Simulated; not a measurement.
The parent structure is HgS (space group P3_221, No. 154; a = 4.139 Å, c = 9.408 Å; made of chains).

Structures relaxed with plane-wave PAW DFT at the PBEsol level (unnamed code 420 eV), scalar-relativistic without spin-orbit coupling.

Base:

Simulated powder pattern, Cu Kα, λ = 1.54184 Å (kinematic, ideal powder, no thermal factors, no anomalous dispersion; the 14 strongest lines at most, above 2 %, up to 2θ = 90°):

| 2θ (°) | I/Imax (%) | hkl |
|---|---|---|
| 26.61 | 100 | (101) |
| 28.46 | 24 | (003) |
| 31.38 | 97 | (012) |
| 43.75 | 31 | (110) |
| 46.16 | 34 | (104) |
| 51.94 | 19 | (021) |
| 53.02 | 32 | (113) |
| 54.82 | 16 | (202) |
| 55.13 | 14 | (015) |
| 65.48 | 9.7 | (024) |
| 70.19 | 17 | (211) |
| 72.63 | 11 | (122) |
| 76.18 | 12 | (116) |
| 89.05 | 9.5 | (125) |

It is then changed as follows: every S is replaced by O, then cell and atoms are relaxed.

After the change:

Simulated powder pattern, Cu Kα, λ = 1.54184 Å (kinematic, ideal powder, no thermal factors, no anomalous dispersion; the 14 strongest lines at most, above 2 %, up to 2θ = 90°):

```
2θ (°)  I/Imax (%)    hkl
------  ----------  -----
28.51           20  (100)
30.33          100  (101)
30.69           33  (003)
35.27           73  (012)
42.38           18  (103)
50.50           12  (110)
50.97           26  (104)
51.64           18  (111)
54.98           13  (112)
60.05           16  (201)
60.26           16  (113)
60.68           15  (015)
63.09           15  (022)
89.38           17  (213)
```

The indices refer to each structure's own conventional cell; one index is shown for lines that coincide.

Whether these cells are dynamically stable was not tested. For HgO in this form, whether it has been made was not checked. No dispersion term is included in the PBEsol runs.
